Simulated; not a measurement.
# HgSe: response to strain

Base system: HgSe in the zinc blende structure (space group F-43m, No. 216; a = 6.063 Å).

Strains are applied to the cell and any free atomic positions relax.

Level of theory: LDA (PAW, no spin-orbit coupling).

Candidates:
(a) isotropic strain +2.50 %
(b) isotropic strain +1.00 %
(c) isotropic strain +2.00 %
(d) isotropic strain −3.00 %
(e) isotropic strain +0.50 %

Notes on the quantities. energy relative to the base: free energy F.

### Question
Order them by energy relative to the base, highest first.

### Answer
(d) isotropic strain −3.00 % (+46 meV/atom), (a) isotropic strain +2.50 % (+26 meV/atom), (c) isotropic strain +2.00 % (+17 meV/atom), (b) isotropic strain +1.00 % (+4.3 meV/atom), (e) isotropic strain +0.50 % (+1.1 meV/atom)

The mesh was chosen for an insulator and is coarse for the gapless case. No phonon test of stability was made. The final runs are not spin-polarised.
